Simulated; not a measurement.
O on the 1x1 (001) (indexed on the two-atom tetragonal cell) surface of TiAl (cut with top plane Al), one in a 2x2 cell, energies for each (31.9 Å²). Energies are against ½ O2(g), without zero-point or thermal terms; each row is named by its start.

These are PBE (plane waves to 420 eV, PAW) values and carry that method's errors.

**Question.** Which site binds most strongly?
(A) bridge Al-Al (span 2.8 Å)
(B) top Al
(C) hollow Al-Al-Al-Al over Ti at depth 1.9 Å

**Answer.** A, bridge Al-Al (span 2.8 Å). Adsorption energies: bridge Al-Al (span 2.8 Å) -3.64 eV; hollow Al-Al-Al-Al over Ti at depth 1.9 Å -3.19 eV; top Al -1.69 eV.
